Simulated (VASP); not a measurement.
# Li: energy against strain

Li (bcc, Im-3m, 20.115 Å³/atom and stress up to 0.05 GPa in the relaxed cell, cube axes along x, y and z) under an equal strain ε along x and y, with z held. PBEsol in VASP (plane waves, PAW), 600 eV, 18×18×18 Γ-centred mesh, Methfessel-Paxton smearing 0.10 eV. Against the start cell, which lies near the measured one, the relaxed cell differs by -5.4 % in volume; the values below rest on it.

Here s stands for strain and y for E less E0.

| strain (%) | E less E0 (meV/atom) |
|---|---|
| -3.00 | ? |
| -1.50 | 1.27 |
| -1.00 | 0.67 |
| -0.50 | 0.24 |
| 0.00 | 0.00 |
| 0.50 | -0.06 |
| 1.00 | 0.04 |
| 1.50 | 0.31 |

Taking a parabola for y over the 7 complete rows: Least squares gives y = 0.002 - 0.3171·s + 0.3505·s². Residuals (row less fit): 0.004, 0.000, -0.008, -0.002, 0.009, 0.005, -0.005; standard error 0.007 (degrees of freedom: 4). Twice the quadratic coefficient over the volume, 2 × 0.3505 meV × 10⁴ × 0.1602 / 20.115 Å³, is the elastic constants 2(C11 + C12) = about 56 GPa. The slope at zero strain is larger than the small stress left in the relaxed cell accounts for: energies and stresses don't quite agree at these settings, and the lowest energy lies at a small positive strain. The linear term is thus partly numerical, not a property of Li.

Estimate the missing y (s = -3.00); what did the run itself give?

y = 0.002 - 0.3171 × (-3.0) + 0.3505 × (-3.0)² = 4.108 meV/atom. The calculation gives 4.23 meV/atom, 0.122 meV/atom above the prediction (2.8 % of the range of y in the table). The row lies outside the fitted rows, so this is an extrapolation. From the scatter of the fitted rows alone, a prediction at this place has a standard error of 0.028 meV/atom, so the miss is 4.4 times that.

A polynomial of degree 3 through the 12 other runs of the series gives 4.24 there, so most of the miss is curvature that the fit leaves out. In a metal these values are sensitive to mesh and smearing; energies are taken to zero smearing, stresses follow the free energy. Rows are the converged runs of the series near zero and its far end, less any whose ions stayed unrelaxed beside relaxed ones; series whose fitted rows scatter by over a few per cent of the range, as at a crossing or softening among them, aren't shown in this form. Most that stay on the fit to the last digits aren't either.
